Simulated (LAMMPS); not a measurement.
MD from the melt across the composition of CdSe (zinc blende) with a share x of Cd sites Hg; each row has its own temperature.

Method: classical MD, pair style sw, file CdTeZnSeHgS0.sw, run in LAMMPS.

| x | volume | state | enthalpy | self-diffusion coefficient of Cd (not corrected for cell size) | viscosity | T (K) |
|---|---|---|---|---|---|---|
| 0.25 | 31.83 ± 0.03 Å³/atom | liquid | -1.439 ± 0.001 eV/atom | (2.82 ± 0.08) × 10^-5 cm²/s | - | 1600 |
| 0.5 | 31.52 ± 0.03 Å³/atom | liquid | -1.3367 ± 0.0004 eV/atom | (2.67 ± 0.05) × 10^-5 cm²/s | 2.1 ± 0.4 mPa s | 1470 |
| 0.75 | 31.11 ± 0.05 Å³/atom | liquid | -1.2336 ± 0.0006 eV/atom | (3.07 ± 0.10) × 10^-5 cm²/s | 2.0 ± 0.2 mPa s | 1340 |

Caution: a run this short can hold a crystal over, or a liquid under, the potential's own melting point, which these runs don't give.

Caution: a real mixed crystal of this kind melts over a range of temperatures, between solidus and liquidus, and loses its more volatile elements when open.

States go by the mean squared displacement: a species diffuses where it passes 1.5 Å², still rises and gives D over 1e-6 cm²/s; a crystal has left its structure where atoms lie 0.35 Å off their sites on average or a cubic box changes its shape by 3 %, or the axial ratios of another lie 8 % off the starting cell's, which the potential's own relaxation can also do.

Errors of D are the spread over four groups of atoms in one short run; a floor of about 5 %, a picked value, is safer.

Uncertainties are statistical and leave out the potential's own error.
